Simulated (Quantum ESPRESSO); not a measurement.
Output of a Quantum ESPRESSO run (abridged):

```
     G-vector sticks info
     --------------------
     sticks:   dense  smooth     PW     G-vecs:    dense   smooth      PW
     Sum        2949    2359    651               101905    72943   10607

     bravais-lattice index     =            7
     lattice parameter (alat)  =      11.5665  a.u.
     unit-cell volume          =    1526.8961 (a.u.)^3
     number of atoms/cell      =            7
     number of atomic types    =            3
     number of electrons       =        50.00
     number of Kohn-Sham states=           29
     kinetic-energy cutoff     =      50.0000  Ry
     charge density cutoff     =     250.0000  Ry
     scf convergence threshold =      1.0E-11
     mixing beta               =       0.5000
     number of iterations used =            8  plain     mixing
     Exchange-correlation= SLA  PW   PSX  PSC
                           (   1   4  10   8   0   0   0)

     crystal axes: (cart. coord. in units of alat)
               a(1) = (   0.500000  -0.500000   0.986738 )
               a(2) = (   0.500000   0.500000   0.986738 )
               a(3) = (  -0.500000  -0.500000   0.986738 )

     reciprocal axes: (cart. coord. in units 2 pi/alat)
               b(1) = (  1.000000 -1.000000  0.000000 )
               b(2) = (  0.000000  1.000000  0.506720 )
               b(3) = ( -1.000000  0.000000  0.506720 )

     ./al_pbesol_v1.uspp.F.UPF
     Pseudo is Ultrasoft + core correction, Zval =  3.0
     Using radial grid of  893 points,  3 beta functions with:
     Q(r) pseudized with  8 coefficients,  rinner =    0.900   0.900   0.900
                                                       0.900   0.900

     ./zn_pbesol_v1.uspp.F.UPF
     Pseudo is Ultrasoft, Zval = 20.0
     Using radial grid of  943 points,  6 beta functions with:
     Q(r) pseudized with  8 coefficients,  rinner =    1.100   1.100   1.100
                                                       1.100   1.100

   [... lines left out ...]
         2        Al     tau(   2) = (  0.0000000  0.5000000  0.5000000  )
         3        Zn     tau(   3) = (  0.0000000  0.0000000  0.0000000  )
         4        Te     tau(   4) = ( -0.0229900  0.1318800  0.6273100  )
         5        Te     tau(   5) = ( -0.4954300  0.8911100  0.8681200  )
         6        Te     tau(   6) = ( -0.9770100  0.6043200  0.1088900  )
         7        Te     tau(   7) = ( -0.5045700  0.3726900  0.3956800  )

     number of k points=     6
                       cart. coord. in units 2pi/alat
        k(    1) = (   0.0000000   0.0000000   0.0000000), wk =   0.0740741
        k(    2) = (  -0.3333333   0.0000000   0.1689067), wk =   0.5925926
        k(    3) = (  -0.3333333   0.3333333   0.3378133), wk =   0.5925926
        k(    4) = (   0.3333333   0.3333333  -0.0000000), wk =   0.2962963
        k(    5) = (   0.0000000   0.0000000   0.3378133), wk =   0.1481481
        k(    6) = (   0.6666667   0.0000000  -0.0000000), wk =   0.2962963

     Dense  grid:   101905 G-vectors     FFT dimensions: (  72,  72,  72)

     Smooth grid:    72943 G-vectors     FFT dimensions: (  64,  64,  64)

     Initial potential from superposition of free atoms

     starting charge      49.9944, renormalised to      50.0000
     Self-consistent Calculation

     iteration #  1     ecut=    50.00 Ry     beta= 0.50
     Davidson diagonalization with overlap

---- Real-time Memory Report at c_bands before calling an iterative solver
           383 MiB given to the printing process from OS
           109 MiB allocation reported by mallinfo(arena+hblkhd)
------------------
     ethr =  1.00E-02,  avg # of iterations =  2.3

     Threshold (ethr) on eigenvalues was too large:
     Diagonalizing with lowered threshold

     Davidson diagonalization with overlap

---- Real-time Memory Report at c_bands before calling an iterative solver
           424 MiB given to the printing process from OS
           133 MiB allocation reported by mallinfo(arena+hblkhd)
------------------
     ethr =  2.84E-04,  avg # of iterations =  3.7

     total energy              =    -580.47377888 Ry
     estimated scf accuracy    <       0.14101644 Ry

     iteration #  2     ecut=    50.00 Ry     beta= 0.50
     Davidson diagonalization with overlap

   [... lines left out ...]
------------------
     ethr =  7.97E-05,  avg # of iterations =  3.0

     total energy              =    -580.50580438 Ry
     estimated scf accuracy    <       0.00519852 Ry

   [... 9 blocks of this kind left out ...]

     iteration # 13     ecut=    50.00 Ry     beta= 0.50
     Davidson diagonalization with overlap

---- Real-time Memory Report at c_bands before calling an iterative solver
           467 MiB given to the printing process from OS
           175 MiB allocation reported by mallinfo(arena+hblkhd)
------------------
     ethr =  2.18E-13,  avg # of iterations =  2.0

     total energy              =    -580.50611099 Ry
     estimated scf accuracy    <          2.5E-11 Ry

     iteration # 14     ecut=    50.00 Ry     beta= 0.50
     Davidson diagonalization with overlap

---- Real-time Memory Report at c_bands before calling an iterative solver
           467 MiB given to the printing process from OS
           175 MiB allocation reported by mallinfo(arena+hblkhd)
------------------
     ethr =  1.00E-13,  avg # of iterations =  2.0
     End of self-consistent calculation

          k = 0.0000 0.0000 0.0000 (  9085 PWs)   bands (ev):

  -121.1720 -75.5049 -75.4929 -75.4929  -7.4627  -6.1831  -6.1831  -6.1652
    -2.4784  -2.4524  -2.4519  -2.4519  -2.4294  -1.4253  -0.7828   0.8320
     0.9016   1.2417   1.2417   1.5465   2.3109   2.3109   3.9221   3.9706
     3.9706   5.4604   6.0961   6.3433   7.9165

     occupation numbers
     1.0000   1.0000   1.0000   1.0000   1.0000   1.0000   1.0000   1.0000
     1.0000   1.0000   1.0000   1.0000   1.0000   1.0000   1.0000   1.0000
     1.0000   1.0000   1.0000   1.0000   1.0000   1.0000   1.0000   1.0000
     1.0000   0.0000   0.0000   0.0000   0.0000

          k =-0.3333 0.0000 0.1689 (  9102 PWs)   bands (ev):

  -121.1720 -75.5049 -75.4929 -75.4929  -7.1587  -6.4740  -6.2835  -6.2328
    -2.5178  -2.4778  -2.4579  -2.4461  -2.4243  -1.1598  -0.5313   0.4938
     0.8138   1.2654   1.6106   1.8563   2.2797   2.4700   2.7969   3.3261
     3.7023   6.5662   6.8269   7.2460   7.3725

     occupation numbers
     1.0000   1.0000   1.0000   1.0000   1.0000   1.0000   1.0000   1.0000
     1.0000   1.0000   1.0000   1.0000   1.0000   1.0000   1.0000   1.0000
     1.0000   1.0000   1.0000   1.0000   1.0000   1.0000   1.0000   1.0000
     1.0000   0.0000   0.0000   0.0000   0.0000

   [... 4 blocks of this kind left out ...]

     highest occupied, lowest unoccupied level (ev):     3.9706    5.4604

!    total energy              =    -580.50611099 Ry
     estimated scf accuracy    <          3.8E-12 Ry

     The total energy is the sum of the following terms:
     one-electron contribution =    -573.39469280 Ry
     hartree contribution      =     300.06063701 Ry
     xc contribution           =    -107.38903451 Ry
     ewald contribution        =    -199.78302069 Ry

     convergence has been achieved in  14 iterations

     Forces acting on atoms (cartesian axes, Ry/au):

     atom    1 type  1   force =    -0.00000000   -0.00000000   -0.00000000
     atom    2 type  1   force =     0.00000000    0.00000000    0.00000000
     atom    3 type  2   force =     0.00000000    0.00000000   -0.00000000
     atom    4 type  3   force =     0.00160589   -0.00254922    0.00087473
     atom    5 type  3   force =    -0.00254922   -0.00160589   -0.00087473
     atom    6 type  3   force =    -0.00160589    0.00254922    0.00087473
     atom    7 type  3   force =     0.00254922    0.00160589   -0.00087473

     Total force =     0.006275     Total SCF correction =     0.000002

          total   stress  (Ry/bohr**3)                   (kbar)     P=      -24.95
  -0.00016746   0.00000000   0.00000000          -24.63        0.00        0.00
   0.00000000  -0.00016746  -0.00000000            0.00      -24.63       -0.00
   0.00000000   0.00000000  -0.00017390            0.00        0.00      -25.58

   JOB DONE.
```

Question: Write an input that gives this output.

Answer: Other spellings and defaults could give the same log, and not every line can be read from it. The input that was run (DFT, PBEsol, plane waves, GBRV 1.5 ultrasoft (PBESOL) pseudopotentials):

```fortran
&CONTROL
  calculation = 'scf',
  prefix = 'pwscf',
  outdir = './out',
  pseudo_dir = './',
  verbosity = 'high',
  tprnfor = .true.,
  tstress = .true.,
/
&SYSTEM
  ibrav = 7,
  celldm(1) = 11.566514721,
  celldm(3) = 1.97347639238,
  nat = 7,
  ntyp = 3,
  ecutwfc = 50,
  ecutrho = 250,
  occupations = 'fixed',
  nbnd = 29,
/
&ELECTRONS
  conv_thr = 1.0e-11,
  mixing_beta = 0.5,
/
ATOMIC_SPECIES
Al    26.9815  al_pbesol_v1.uspp.F.UPF
Zn    65.3800  zn_pbesol_v1.uspp.F.UPF
Te   127.6000  te_pbesol_v1.uspp.F.UPF
ATOMIC_POSITIONS {angstrom}
Al    0.000000000    3.060368000    3.019782000
Al    0.000000000    0.000000000    6.039564000
Zn    0.000000000    0.000000000    0.000000000
Te   -1.586555979   -1.445840258    4.446327017
Te   -1.445840258    1.586555979    7.632800983
Te   -1.473812021    4.506208258   -1.593236983
Te   -1.614527742    1.473812021    1.593236983
K_POINTS {automatic}
3 3 3  0 0 0
```

The starting cell comes from a database of computed structures (which also holds hypothetical and non-ambient phases and stackings), without a prior relaxation at this level. Its lattice was rescaled by a random factor within 2.5 % of one. Spin-orbit coupling is off.
